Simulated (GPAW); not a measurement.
# Short convergence ladders for a (111) slab of Sn (cut from a parent of space group no. 227; 2 atoms in the cell)

```
CELL_PARAMETERS angstrom
      4.60218     0.00000     0.00000
      2.30109     3.98561     0.00000
      0.00000     0.00000    16.81831
ATOMIC_POSITIONS crystal
  Sn 0.58333 0.58333 0.41621
  Sn 0.58333 0.58333 0.58379
```

Base method: PBE, GPAW PAW datasets PBE (gpaw-data 1.0.1) (plane waves; GPAW).

Base settings: mode = pw; ecut = 600 eV; xc = PBE; kpts = 3 3 1; mesh shift (steps) = 0 0 0; occupations.name = fermi-dirac; occupations.width = 0.02 eV; nbands = -10; symmetry.symmorphic = false; symmetry.tolerance = 0.0005.

The count of work is k-points × plane waves × bands × iterations; it is no time. Core times come from one kind of shared machine, to one figure; runs under 30 s give none.

**The vacuum**

The mesh stays at the base's, so the ladder's end is converged at best in this setting alone.

Only quantities that move along the ladder and can be compared are tabulated.

```tsv
vacuum between outermost atoms (Å)	free energy less the last step's (meV/atom)	largest difference of a force vector from the last step's (eV/Å)	count of work / last	core time / last (rough)
3.0	-1061.89	1.138	0.18	–
5.0	-263.65	0.601	0.22	–
7.0	-30.65	0.076	0.26	–
10.0	-0.89	0.002	0.44	0.4
14.0	0.00	0.002	0.51	0.4
20.0	0.00	0.001	0.70	0.7
30.0	0.00	0.000	1.0	1
```

Smallest vacuum between outermost atoms (Å) that holds the forces within 0.01 eV/Å of the last step, with all finer ones: 10.0, at 0.44 of the last step's count of work and about 0.4 of the last step's time; the step before is off by 0.076 eV/Å.

Smallest vacuum between outermost atoms (Å) that holds the free energy within 0.5 meV/atom of the last step, with all finer ones: 14.0, at about 0.4 of the last step's time; the step before is off by 0.89 meV/atom.

**The k-point mesh**

Only quantities that move along the ladder and can be compared are tabulated.

| kpts | free energy less the last step's (meV/atom) | largest difference of a force vector from the last step's (eV/Å) | count of work / last | core time / last (rough) |
|---|---|---|---|---|
| 2 2 1 | -135.65 | 1.197 | 0.047 | 0.07 |
| 3 3 1 | -136.33 | 0.140 | 0.076 | 0.08 |
| 5 5 1 | 25.53 | 0.026 | 0.15 | 0.2 |
| 7 7 1 | -3.83 | 0.037 | 0.27 | 0.2 |
| 10 10 1 | -0.83 | 0.055 | 0.52 | 0.4 |
| 18 18 1 | 0.00 | 0.000 | 1.0 | 1 |

Coarsest kpts that holds the free energy within 5 meV/atom of the last step, with all finer ones: 7 7 1, at 0.27 of the last step's count of work and about 0.2 of the last step's time; the step before is off by 26 meV/atom.

Coarsest kpts that holds the forces within 0.02 eV/Å: not settled: the last two steps still differ by 0.055 eV/Å, over half the tolerance, so the ladder does not show it.

Two neighbours can agree and both be off: 2 2 1 and 3 3 1 differ by 0.67 meV/atom in the free energy, yet lie about 140 meV/atom from the last step.

**The plane-wave cutoff**

The mesh stays at the base's, so the ladder's end is converged at best in this setting alone.

Only quantities that move along the ladder and can be compared are tabulated.

| ecut | free energy less the last step's (meV/atom) | largest difference of a force vector from the last step's (eV/Å) | count of work / last | core time / last (rough) |
|---|---|---|---|---|
| 300 eV | 565.01 | 0.012 | 0.10 | – |
| 360 eV | 254.98 | 0.008 | 0.15 | – |
| 420 eV | 81.38 | 0.002 | 0.21 | – |
| 510 eV | 7.42 | 0.017 | 0.28 | – |
| 600 eV | 0.51 | 0.001 | 0.35 | 0.4 |
| 720 eV | 0.33 | 0.002 | 0.46 | 0.5 |
| 1200 eV | 0.00 | 0.000 | 1.0 | 1 |

Coarsest ecut that holds the free energy within 5 meV/atom of the last step, with all finer ones: 600 eV, at 0.35 of the last step's count of work and about 0.4 of the last step's time; the step before is off by 7.4 meV/atom.

Coarsest ecut that holds the forces within 0.005 eV/Å of the last step, with all finer ones: 600 eV, at 0.35 of the last step's count of work and about 0.4 of the last step's time; the step before is off by 0.017 eV/Å.

On the base run: the starting cell has typed, rounded lattice constants, without a prior relaxation at this level. The slab is cut from that crystal (diamond-type α-Sn), and its faces are unrelaxed. The cut goes through the three slanted bonds of each atom and keeps only the upright one, so this is a hypothetical sheet of upright Sn pairs, not the usual buckled (111) bilayer. It was run without spin polarization. Its lattice was rescaled by up to half a per cent. Without a gap this mesh is coarse (it stands for a supercell whose shortest in-plane vector is 14 Å).
